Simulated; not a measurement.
## MgO, thickness series

The reference is MgO in the rock salt structure (space group Fm-3m, No. 225; a = 4.254 Å). Axes: x, y, z lie along the cube axes.

Free-standing slabs (2 atom(s) a layer) normal to the z axis with 15 Å of vacuum; in-plane cell held at bulk.

Computed with PBE (PAW, no SOC).

Notes on the quantities. excess energy per area of both faces: slab less bulk energy over the cell's area: twice a surface energy; layer's space group: with vacuum.

```csv
variant,gap character,excess energy per area of both faces,layer's space group,band gap,thickness between the outermost nuclei
base,–,–,–,4.46 eV,–
1 layer,?,–,P4/mmm (No. 123),?,–
2 layers,direct at Γ,1.76 J/m²,P4/nmm (No. 129),3.30 eV,2.19 Å
3 layers,direct at Γ,1.77 J/m²,P4/mmm (No. 123),3.43 eV,4.30 Å
4 layers,direct at Γ,1.77 J/m²,P4/nmm (No. 129),3.52 eV,6.43 Å
5 layers,direct at Γ,1.77 J/m²,P4/mmm (No. 123),3.57 eV,8.56 Å
6 layers,direct at Γ,1.77 J/m²,P4/nmm (No. 129),3.61 eV,10.68 Å
7 layers,direct at Γ,1.77 J/m²,P4/mmm (No. 123),3.63 eV,12.81 Å
```

**Question.** Estimate the withheld entries. A single layer need not follow the trend of the thicker slabs.

**Answer.** 
- 1 layer, gap character: indirect, M → Γ
- 1 layer, band gap: 2.53 eV

Slab and bulk use different k-meshes, which limits the precision of the excess energy. Stability against distortions was not tested. Labels are those of the standard path for the cell's own space group.
